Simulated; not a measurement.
A bare MgO wire along [100], square section, 8 atoms a period, stretched and compressed along its axis from its relaxed period of 3.882 Å, atoms relaxed at each length.

Calculation: PBE (plane waves to 420 eV, PAW). Mesh 1×1×8. No spin polarisation. Periodic along z alone, with about 11 Å of vacuum beside it. An idealised model, cut from the bulk lattice. Symmetry and one short period hold its shape; lower forms weren't sought. Buckling under compression is shut out by symmetry and the short period. Energies are free energies at a Fermi–Dirac width of 0.02 eV, from the unstrained cell.

```tsv
strain (%)	energy (meV a period)	axial force (nN)	PBE gap (eV)
-3.0	[?]	[?]	[?]
-1.5	+31	-1.77	3.26
0.0	0	+0.01	3.22
+1.5	+28	+1.51	3.18
+3.0	[?]	[?]	[?]
+6.0	+383	+4.71	3.08
```

What belongs in the gaps?


- +3.0, energy (meV a period): +107
- +3.0, axial force (nN): +2.77
- +3.0, PBE gap (eV): 3.15
- -3.0, energy (meV a period): +132
- -3.0, axial force (nN): -3.86
- -3.0, PBE gap (eV): 3.31
